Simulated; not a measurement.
Base system: BN in the zinc blende structure (space group F-43m, No. 216).

```xyz
2
Lattice="0.0000 1.8124 1.8124 1.8124 0.0000 1.8124 1.8124 1.8124 0.0000" Properties=species:S:1:pos:R:3 pbc="T T T"
N      2.7185     2.7185     2.7185
B      0.0000     0.0000     0.0000
```

Cartesian axes are those of the cell as printed.

All numbers come from an electronic-structure code, PBE, PAW, cutoff 420 eV, without spin-orbit coupling.

Before the change:

- Smallest direct gap: 8.79 eV
- Valley order: X along ⟨100⟩ 4.46 eV

Modification: biaxial strain −4.47 %, plane normal [001], relaxed out of plane (Cartesian); in-plane vectors clamped, the third vector and the atoms free.

**Question.** What happens to the in-plane stress?

**Answer.** The mean in-plane stress (compression positive) comes out as +46.1 GPa.

**Question.** What does the calculation give for the smallest direct gap after the change?

**Answer.** The smallest direct gap falls by 0.02 eV to 8.77 eV.

**Question.** How does this affect the valley order?

**Answer.** The valley order (the lowest conduction-band minima on the path, energy above the VBM, named in the base's zone) goes from X along ⟨100⟩ 4.46 eV to X along [010] 3.92 eV; X along [001] 5.13 eV.

No phonon test of stability was made.
